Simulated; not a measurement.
The parent structure is a 24-atom supercell of AlN in the wurtzite structure (space group P6_3mc, No. 186; a = 3.114 Å, c = 4.983 Å) at its relaxed geometry.

All numbers come from PBEsol/PAW, no SOC, earlier PAW set.

One neutral defect a cell, atoms relaxed at fixed cell.

One change was made to it. Results:

```csv
quantity,base,after
largest displacement of a host atom from its site in the perfect cell,–,0.76 Å
pressure,0.0 GPa,19.3 GPa
total moment of the cell,–,0.0 μB
gap of the supercell,4.10 eV,1.28 eV
```

Question: Which change produced these results?
A. Al vacancy
B. Sb on a N site
C. N interstitial (started 1.83 Å from the nearest host atom)
D. Ga on a Al site, symmetric start
E. H interstitial (started 1.83 Å from the nearest host atom)

Answer: B, Sb on a N site. For comparison, the gap of the supercell in the other runs: Al vacancy gives 0.07 eV; N interstitial (started 1.83 Å from the nearest host atom) gives 0.21 eV; Ga on a Al site, symmetric start gives 3.91 eV; H interstitial (started 1.83 Å from the nearest host atom) gives 0.10 eV.

Other magnetic orders, which the real material may have, were not ruled out. The cell is small, so the values are those of an ordered compound at a high defect concentration; dilute-limit values will differ. Defects with a symmetric start kept the site's symmetry and may sit on a saddle; the others started slightly shaken. Spin-orbit coupling, missing from the scalar runs, can matter with Sb. Starting moments died away, wholly or in part, for Sb on a N site and Ga on a Al site; another magnetic solution may exist. A gap here joins edges of opposite spin (a spin-flip gap).
